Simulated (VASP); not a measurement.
**Lattice constant a of insulating or semiconducting compounds of the cubic perovskite structure type: PBEsol against PBE**

VASP (plane waves, PAW); cells keep the symmetry of their structure type. Static lattice, each level at its own minimum.

Here x stands for PBE a and y for PBEsol less PBE.

| solid | PBE a (Å) | PBEsol less PBE (Å) | cut-off (eV) |
|---|---|---|---|
| SrTiO3 | 3.943 | ? | 520 |
| KTaO3 | 4.030 | -0.038 | 520 |
| BaTiO3 | 4.035 | -0.049 | 520 |
| KZnF3 | 4.138 | -0.074 | 520 |
| BaHfO3 | 4.202 | -0.047 | 520 |
| BaZrO3 | 4.238 | -0.046 | 520 |
| CsPbCl3 | 5.741 | -0.114 | 520 |
| CsSnI3 | 6.305 | -0.145 | 520 |

Q: Using a straight line, estimate the missing y at x = 3.943 from the other rows, showing the fit.

A: With u = x - 4.7, the rows have u = -0.6700, -0.6650, -0.5620, -0.4980, -0.4620, 1.0410, 1.6050. Means: u -0.030143, y -0.0733. About the means, the sum of products is -0.22257 and the sum of squares of u is 5.3218; the slope is their ratio. Least squares gives y = -0.0745 - 0.04182·u. Residuals (row less fit): 0.0085, -0.0023, -0.0230, 0.0067, 0.0092, 0.0040, -0.0034; standard error 0.0124 (degrees of freedom: 5). The slope is -0.0418 with a standard error of 0.0054. At the withheld row, u = -0.7570, so y = -0.0745 - 0.04182 × (-0.7570) = -0.0428 Å. The calculation gives -0.045 Å, 0.0022 Å below the prediction (2.1 % of the range of y in the table). The row lies outside the fitted rows, so this is an extrapolation. From the scatter of the fitted rows alone, a prediction at this place has a standard error of 0.0138 Å, so the miss is 0.2 times that.

SrTiO3 is here the ideal cubic form; the compound distorts at low or room temperature. BaTiO3 is here the ideal cubic form; the compound distorts at low or room temperature. CsPbCl3 is here the ideal cubic form; the compound distorts at low or room temperature. CsSnI3 is here the ideal cubic form; the compound distorts at low or room temperature. The rows are a random draw from the solids of this series computed here; series whose standard error about the line passes 12 to 30 % of the range of y, or with no trend, aren't shown in this form.
